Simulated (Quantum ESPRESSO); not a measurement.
Short convergence ladders for the (100) slab of GeO2 (cut from a parent of space group no. 136; 6 atoms in the cell)

```yaml
crystal:
  lattice:
    - [4.42200, 0.00000, 0.00000]
    - [0.00000, 2.87430, 0.00000]
    - [0.00000, 0.00000, 17.92678]
  atoms:
    - { symbol: Ge, position: [0.00000, 0.00000, 0.56167] }
    - { symbol: Ge, position: [0.50000, 0.50000, 0.43833] }
    - { symbol: O, position: [0.30600, 0.00000, 0.39048] }
    - { symbol: O, position: [0.19400, 0.50000, 0.51381] }
    - { symbol: O, position: [0.80600, 0.50000, 0.60952] }
    - { symbol: O, position: [0.69400, 0.00000, 0.48619] }
```

Base method: PBE, PseudoDojo standard norm-conserving (PBE) pseudopotentials (plane waves; Quantum ESPRESSO).

Base settings: ecutwfc = 85 Ry; occupations = smearing; smearing = fermi-dirac; degauss = 0.0036749 Ry; potentials = {Ge: Ge.upf, O: O.upf}; K_POINTS = automatic 3 4 1 0 0 0; conv_thr = 1e-09 Ry; mixing_beta = 0.3.

The count of work is k-points × plane waves × bands × iterations; it is no time. Core times come from one kind of shared machine, to one figure; runs under 30 s give none.

**The vacuum**

The mesh stays at the base's, so the ladder's end is converged at best in this setting alone.

Only quantities that move along the ladder and can be compared are tabulated; the gap is left out on so coarse a mesh.

| vacuum between outermost atoms (Å) | free energy less the last step's (meV/atom) | largest difference of a force vector from the last step's (eV/Å) | count of work / last | core time / last (rough) |
|---|---|---|---|---|
| 3.0 | -8.63 | 0.053 | 0.20 | – |
| 5.0 | -0.28 | 0.003 | 0.26 | – |
| 7.0 | 0.00 | 0.003 | 0.32 | 0.3 |
| 14.0 | 0.00 | 0.003 | 0.53 | 0.4 |
| 30.0 | 0.00 | 0.000 | 1.0 | 1 |

Smallest vacuum between outermost atoms (Å) that holds the free energy within 1 meV/atom of the last step, with all finer ones: 5.0, at 0.26 of the last step's count of work; the step before is off by 8.6 meV/atom.

Smallest vacuum between outermost atoms (Å) that holds the forces within 0.02 eV/Å of the last step, with all finer ones: 5.0, at 0.26 of the last step's count of work; the step before is off by 0.053 eV/Å.

**The k-point mesh**

Only quantities that move along the ladder and can be compared are tabulated.

```tsv
K_POINTS	free energy less the last step's (meV/atom)	largest difference of a force vector from the last step's (eV/Å)	gap on the mesh (eV)	count of work / last	core time / last (rough)
automatic 2 2 1 0 0 0	178.05	0.494	2.082	0.11	0.1
automatic 3 4 1 0 0 0	5.28	0.012	2.046	0.17	0.2
automatic 3 5 1 0 0 0	1.36	0.004	2.071	0.17	0.2
automatic 9 13 1 0 0 0	0.00	0.000	2.013	1.0	1
```

Coarsest K_POINTS that holds the free energy within 2 meV/atom: not settled: the last two steps still differ by 1.4 meV/atom, over half the tolerance, so the ladder does not show it.

Coarsest K_POINTS that holds the forces within 0.02 eV/Å of the last step, with all finer ones: automatic 3 4 1 0 0 0, at 0.17 of the last step's count of work and about 0.2 of the last step's time; the step before is off by 0.49 eV/Å.

The gap on the mesh jumps up and down from mesh to mesh; it is no smooth measure of convergence.

**The plane-wave cutoff**

The mesh stays at the base's, so the ladder's end is converged at best in this setting alone.

Only quantities that move along the ladder and can be compared are tabulated; the gap is left out on so coarse a mesh.

```csv
ecutwfc,free energy less the last step's (meV/atom),largest difference of a force vector from the last step's (eV/Å),count of work / last,core time / last (rough)
42 Ry,9500.88,0.731,0.12,0.10
59 Ry,308.76,0.041,0.20,0.3
85 Ry,0.41,0.003,0.35,0.3
170 Ry,0.00,0.000,1.0,1
```

Coarsest ecutwfc that holds the free energy within 5 meV/atom of the last step, with all finer ones: 85 Ry, at 0.35 of the last step's count of work and about 0.3 of the last step's time; the step before is off by 310 meV/atom.

Coarsest ecutwfc that holds the forces within 0.01 eV/Å of the last step, with all finer ones: 85 Ry, at 0.35 of the last step's count of work and about 0.3 of the last step's time; the step before is off by 0.041 eV/Å.

On the base run: the starting cell has typed, rounded lattice constants, without a prior relaxation at this level. The slab is cut from that crystal, and its faces are unrelaxed. Its lattice was rescaled by up to half a per cent. Spin polarisation is off, though cut faces can carry moments; a gap of a slab can lie between surface states. In the base run, forces exceed 1 eV/Å.
